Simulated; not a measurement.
(SrHfO3)4/(LaScO3)4 cubic perovskite (001) superlattice on SrHfO3 (SrHfO3 and LaScO3 held in this type, which need not be the stable form; untilted, as the cell's symmetry holds it, where a distortion can lie lower; ending in P4mm with a mean c/a of 1.01, so no longer cubic)

A (001) superlattice of 4 unit cells of SrHfO3 and 4 of LaScO3 (both in the cubic perovskite type), in-plane lattice that of SrHfO3; the cell holds Sr4O24Hf4La4Sc4 (SrHfO3 and LaScO3 held in this type, which need not be the stable form; untilted, as the cell's symmetry holds it, where a distortion can lie lower; ending in P4mm with a mean c/a of 1.01, so no longer cubic).

The numbers are results of PBE (plane waves to 420 eV, PAW), not measurements. Scalar-relativistic, without spin–orbit coupling. Its k-point mesh 9×9×1, Fermi–Dirac width 0.05 eV.

period: 33.64 Å
in-plane lattice vector: 4.150 Å
strain of bulk LaScO3 held on this lattice, in plane and along the normal: +1.96 %, then -0.87 %
band offsets: not given, since the middle of a layer isn't like its bulk (the averaged potential bends, or planes rumple or pair)

```
CELL_PARAMETERS angstrom
      4.15038     0.00000     0.00000
      0.00000     4.15038     0.00000
      0.00000     0.00000    33.64409
ATOMIC_POSITIONS crystal
  Sr 0.00000 0.00000 0.01270
  O  0.50000 0.50000 0.00322
  Hf 0.50000 0.50000 0.06724
  O  0.50000 0.00000 0.06331
  O  0.00000 0.50000 0.06331
  Sr 0.00000 0.00000 0.13517
  O  0.50000 0.50000 0.12762
  Hf 0.50000 0.50000 0.19176
  O  0.50000 0.00000 0.18733
  O  0.00000 0.50000 0.18733
  Sr 0.00000 0.00000 0.25918
  O  0.50000 0.50000 0.25192
  Hf 0.50000 0.50000 0.31607
  O  0.50000 0.00000 0.31157
  O  0.00000 0.50000 0.31157
  Sr 0.00000 0.00000 0.38354
  O  0.50000 0.50000 0.37620
  Hf 0.50000 0.50000 0.44054
  O  0.50000 0.00000 0.43619
  O  0.00000 0.50000 0.43619
  La 0.00000 0.00000 0.51396
  O  0.50000 0.50000 0.50014
  Sc 0.50000 0.50000 0.56610
  O  0.50000 0.00000 0.55588
  O  0.00000 0.50000 0.55588
  La 0.00000 0.00000 0.64095
  O  0.50000 0.50000 0.62528
  Sc 0.50000 0.50000 0.69181
  O  0.50000 0.00000 0.68226
  O  0.00000 0.50000 0.68226
  La 0.00000 0.00000 0.76687
  O  0.50000 0.50000 0.75111
  Sc 0.50000 0.50000 0.81770
  O  0.50000 0.00000 0.80816
  O  0.00000 0.50000 0.80816
  La 0.00000 0.00000 0.89256
  O  0.50000 0.50000 0.87696
  Sc 0.50000 0.50000 0.94349
  O  0.50000 0.00000 0.93383
  O  0.00000 0.50000 0.93383
```
